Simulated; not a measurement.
Cubic perovskite CsPbBr3 (cubic high-temperature phase): smallest direct gap on the k points sampled by level of theory

No measured value is used here.

```tsv
level (code)	value (eV)
LDA+SOC	[?]
BLYP	1.63
RPBE	1.64
r²SCAN+SOC	0.62
PBE0	[?]
Hartree–Fock	7.02
G0W0@PBEsol	2.71 ± 0.003
```

### Question
Fill in the missing entries.

### Answer

- LDA+SOC, value (eV): 0.18
- PBE0, value (eV): 2.74

Computed values are for a static lattice. Levels without +SOC have no spin–orbit coupling; where heavier elements are present it shifts gaps, mostly down, and can invert bands.  A ± on a computed value is a rough bar: the spread of its extrapolation, a floor set from checks against published values, or a statistical error. G0W0@PBEsol: filled d or f shells below the valence bands can shift G0W0 gaps through exchange with them, which wasn't tested here. Values are at the measured cell. Cutoffs and k meshes differ between the levels. The program's density-functional and Hartree–Fock values are scalar-relativistic unless marked +SOC, with PAW data made under PBE.
